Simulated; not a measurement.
A structure of (Al,Ga)N alloy cell Al5Ga3N8 (wurtzite start) off equilibrium:

```xyz
16
Lattice="6.3239 -0.0001 -0.0001 -0.0001 5.4757 0.0001 -0.0001 0.0001 5.0943" Properties=species:S:1:pos:R:3 pbc="T T T"
Al     0.0166     1.8305    -0.0043
Ga     3.1419     1.8266    -0.0075
Al     1.5725     4.5693    -0.0030
Ga     4.7523     4.5485    -0.0095
Al     1.5731     0.9018     2.5440
Ga     4.7517     0.9204     2.5319
Al     3.1469     3.6583     2.5385
Al     0.0156     3.6453     2.5419
N      0.0469     1.8490     1.9041
N      3.1177     1.8444     1.9559
N      1.5766     4.5728     1.9121
N      4.7479     4.5112     1.9559
N      1.5387     0.8820     4.4510
N      4.7806     0.9403     4.4943
N      3.1168     3.6811     4.4447
N      0.0458     3.6239     4.4508
```

These are PBE (plane waves to 420 eV, PAW) values and carry that method's errors. Spin–orbit coupling is left out. Its k-point mesh 3×4×4, Fermi–Dirac width 0.01 eV.

### Question
What forces act on the atoms (eV/Å, in the order given), and what is the pressure?

### Answer
| atom | Fx | Fy | Fz |
|---|---|---|---|
| Al1 | 0.083 | 0.033 | -0.052 |
| Ga2 | -0.035 | 0.022 | -0.040 |
| Al3 | -0.066 | -0.028 | -0.058 |
| Ga4 | 0.029 | -0.002 | -0.032 |
| Al5 | -0.038 | 0.004 | -0.107 |
| Ga6 | 0.022 | -0.004 | 0.013 |
| Al7 | -0.109 | 0.028 | -0.053 |
| Al8 | 0.126 | -0.003 | -0.089 |
| N9 | -0.013 | -0.007 | -0.042 |
| N10 | 0.008 | 0.026 | 0.150 |
| N11 | 0.040 | -0.029 | 0.049 |
| N12 | -0.042 | -0.020 | 0.152 |
| N13 | -0.043 | -0.018 | 0.018 |
| N14 | 0.005 | 0.021 | 0.126 |
| N15 | 0.032 | 0.014 | -0.064 |
| N16 | 0.003 | -0.037 | 0.029 |

Pressure: 0.52 GPa.
